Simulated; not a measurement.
NH2 on the 1x1 (0001) surface of hexagonal WC (cut with top plane W), one in a 2x2 cell: adsorption energies (eV for each) against NH3(g) − ½ H2(g) (plane waves, PAW). Structures relaxed with PBE; the other functionals are single points on them, with slab and gas at the same level. No dispersion, zero-point or thermal terms. Rows are starts at which the adsorbate stayed; left out, since it moved away, changed or didn't bind there, or the run didn't converge: bridge W-W (span 2.9 Å); top W.

Host crystal: hexagonal WC, a metal or without a clear band gap (PBE).

Set-up: 31 atoms, 8.4 Å thick at the start under the adsorbate (thin: gaps and levels are the slab's own); mesh 6x6x1; 0.1 eV smearing; dipole correction on; 12 atoms held, the rest relaxed; each run with such symmetry as its start has; no spin, no spin-orbit, no U, no dispersion correction.

```
site                     PBE   RPBE  r2SCAN
---------------------  -----  -----  ------
over C at depth 1.4 Å  -0.92  -0.60   -1.19
hollow W-W-W           -0.45  -0.17   -0.55
```

RPBE moves the energies by 0.30 eV on average against PBE and puts 'over C at depth 1.4 Å' lowest, as PBE does. r2SCAN moves the energies by -0.19 eV on average against PBE and puts 'over C at depth 1.4 Å' lowest, as PBE does.

The program is a code for electronic structure.
